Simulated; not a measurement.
We consider ZnCl₂ (P4₂/nmc, No. 137), described by PBEsol (PAW).

Run with plane-wave cutoff 500 eV, 12×12×4 k mesh (along the axes of the cell as run), gaussian smearing 0.02 eV, scalar-relativistic PAW data made under PBE.

Cell (relaxed at this level):

```
CELL_PARAMETERS angstrom
      3.64360     0.00000     0.00000
      0.00000     3.64360     0.00000
      0.00000     0.00000    11.48924
ATOMIC_POSITIONS crystal
  Zn 0.00000 0.00000 0.00000
  Zn 0.50000 0.50000 0.50000
  Cl 0.50000 0.00000 0.11782
  Cl 0.50000 0.00000 0.61782
  Cl 0.00000 0.50000 0.38218
  Cl 0.00000 0.50000 0.88218
```

What does this level give for the band gap?


- band gap: 3.88 eV (on the SCF k mesh)

Note: the cell comes from a level without a dispersion term, which matters for the spacing of layers, chains or molecules; the cell has widely spaced layers and the level no dispersion term, so their spacing and the moduli can rest on weak binding.

The computed numbers hold no vibrational or temperature effects.
